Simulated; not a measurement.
Mo3Ge (A15 type, Pm-3n, No. 223, 8 atoms in the cell): properties by level of theory

```json
[
 {"level (code)": "PBE", "lattice constant a (Å)": "4.959", "formation enthalpy (eV/atom)": "-0.150"},
 {"level (code)": "PBEsol", "lattice constant a (Å)": "4.908", "formation enthalpy (eV/atom)": "-0.202"},
 {"level (code)": "PBE-D3(BJ)", "lattice constant a (Å)": "4.910", "formation enthalpy (eV/atom)": "-0.203"}
]
```

Caveats: the relaxation could not lower the start's symmetry, so the cell can be a saddle point above a distorted one (all three levels). The program's density-functional and Hartree–Fock values are scalar-relativistic unless marked +SOC, with PAW data made under PBE.

The program is an electronic-structure code.
